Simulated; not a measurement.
Take TaAs (space group I4_1md, No. 109; a = 3.442 Å, c = 11.712 Å) as the base.

The other end (x = 1) is TaBi (space group I4_1md, No. 109; a hypothetical phase, not in the database extracts checked): 22.82 Å³/atom, gap zero; this end may not be an ambient phase.

All numbers come from r2SCAN, PAW, 500 eV (no SOC).

Bi replaces a fraction x of As; each row is one arrangement (x, atoms in the cell, starting space group or random), fully relaxed.

One change was made to it. Results:

```csv
quantity,base,after
shortest interatomic distance,260.9 pm,259.5 pm
mixing energy (to 0.01 eV only: unlike meshes or grids) (against an end that may be hypothetical),–,+0.05 eV/atom
deviation of the volume from the linear (Vegard-type) interpolation,–,+0.1 %
```

Question: Which change produced these results?
A) x(Bi) = 0.25, 8 atoms, Pmm2
B) x(Bi) = 0.5, 4 atoms, Imm2
C) x(Bi) = 0.75, 8 atoms, Cm
D) x(Bi) = 0.5, 8 atoms, Pc

Answer: B, x(Bi) = 0.5, 4 atoms, Imm2. For comparison, the shortest interatomic distance in the other runs: x(Bi) = 0.75, 8 atoms, Cm gives 261.8 pm; x(Bi) = 0.5, 8 atoms, Pc gives 262.7 pm; x(Bi) = 0.25, 8 atoms, Pmm2 gives 258.1 pm.

These are small ordered cells, not random alloys; other orderings at the same x differ. With Bi and Ta present, leaving out spin-orbit coupling can change the band edges. Stability against distortions was not tested. The final runs are not spin-polarised. TaAs is a known Weyl semimetal, so its lack of a gap is a property of the material.
